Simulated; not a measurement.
# The (10-10) surface of 2H silicon carbide (a metastable polymorph) in its 1x1 cell (cut with top plane C + Si, bottom plane C + Si), relaxed from an ideal cut (the real face may reconstruct), outermost plane spacing 0.89 Å in the ideal cut

All values below come from HSE06, at the PBE geometry (plane waves to 420 eV, PAW).

Model: 20-atom slab, C10Si10, 11.6 Å thick at the start, 5x3x1 mesh, Fermi-Dirac 0.025 eV, dipole correction, single point; on the structure that PBE left under its start's symmetry; no spin, no spin-orbit, no U.

The surface energy (mean of both faces) comes out as 2.57 J/m². The ionisation potential (bulk valence edge below the top vacuum level) comes out as 6.14 eV. The electron affinity (the ionisation potential less the bulk band gap) is 2.94 eV and the cost comes out as roughly 3 core-minutes.
